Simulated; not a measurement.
Brucite Mg(OH)2 (model structure) was calculated with LDA (PAW).

Settings: plane-wave cutoff 500 eV, 12×12×6 k mesh (along the axes of the cell as run), gaussian smearing 0.02 eV, scalar-relativistic PAW data made under PBE.

Cell (relaxed at this level):

```cif
data_H2MgO2
_chemical_formula_sum 'Mg1 H2 O2'
_space_group_name_H-M_alt 'P-3m1'
_space_group_IT_number 164
_space_group_name_Hall '-P 3 2"'
_cell_length_a 3.09892
_cell_length_b 3.09892
_cell_length_c 4.44168
_cell_angle_alpha 90.000
_cell_angle_beta 90.000
_cell_angle_gamma 120.000
loop_
_atom_site_label
_atom_site_type_symbol
_atom_site_symmetry_multiplicity
_atom_site_Wyckoff_symbol
_atom_site_fract_x
_atom_site_fract_y
_atom_site_fract_z
_atom_site_occupancy
Mg1 Mg 1 a 0.00000 0.00000 0.00000 1
H1 H 2 d 0.33333 0.66667 0.45242 1
O1 O 2 d 0.33333 0.66667 0.23251 1
```

Task: What does this level give for the band gap?

Result: 
band gap: 4.67 eV (on the SCF k mesh)

Static lattice: no zero-point or thermal effects.

A model structure was made by putting elements into a prototype or built by hand; here it ended with the formula and space group of a phase in our tables.
